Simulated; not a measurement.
All numbers come from an electronic-structure code, PBE, PAW, cutoff 420 eV, no spin-orbit coupling.

One of the cells below gave these results:

* **Pressure (mean of the normal stresses, compression positive)**: 1.1 GPa
* **Band gap**: zero

Cell A:

```yaml
crystal:
  lattice:
    - [5.80751, 0.00000, 0.00000]
    - [0.00000, 5.80751, 0.00000]
    - [2.90375, -2.90375, 2.54583]
  atoms:
    - { symbol: Al, position: [0.66277, 0.83723, 0.00000] }
    - { symbol: Al, position: [0.83723, 0.33723, 0.00000] }
    - { symbol: Al, position: [0.16277, 0.66277, 0.00000] }
    - { symbol: Al, position: [0.33723, 0.16277, 0.00000] }
    - { symbol: Cu, position: [0.75000, 0.25000, 0.50000] }
    - { symbol: Cu, position: [0.25000, 0.75000, 0.50000] }
```

Cell B:

```yaml
crystal:
  lattice:
    - [-2.98404, 2.98404, 2.43726]
    - [2.98404, -2.98404, 2.43726]
    - [3.07554, 3.07554, -2.43726]
  atoms:
    - { symbol: Al, position: [0.65647, 0.15647, 0.81294] }
    - { symbol: Al, position: [0.83978, 0.66022, 0.50000] }
    - { symbol: Al, position: [0.16022, 0.33978, 0.50000] }
    - { symbol: Al, position: [0.34353, 0.84353, 0.18706] }
    - { symbol: Cu, position: [0.25000, 0.25000, 0.00000] }
    - { symbol: Cu, position: [0.75000, 0.75000, 0.00000] }
```

Cell C:

```yaml
crystal:
  lattice:
    - [-3.04827, 3.06470, 2.43819]
    - [3.06070, -3.03155, 2.41244]
    - [2.98737, 2.97065, -2.39698]
  atoms:
    - { symbol: Al, position: [0.66135, 0.16161, 0.81886] }
    - { symbol: Al, position: [0.84224, 0.65609, 0.50025] }
    - { symbol: Al, position: [0.15776, 0.34391, 0.49975] }
    - { symbol: Al, position: [0.33865, 0.83839, 0.18114] }
    - { symbol: Cu, position: [0.25027, 0.24934, 0.99962] }
    - { symbol: Cu, position: [0.74973, 0.75066, 0.00038] }
```

**Question.** Which cell is it?

**Answer.** Cell C, which is Al2Cu (space group I4/mcm, No. 140) after the change strain tensor (xx, yy, zz, yz, xz, xy) = (−0.19, −0.40, −0.49, +0.68, +0.26, −1.01) %. The others: cell A has pressure 5.2 GPa and band gap zero; cell B has pressure 0.0 GPa and band gap zero.

No phonon test of stability was made. The final runs are not spin-polarised.
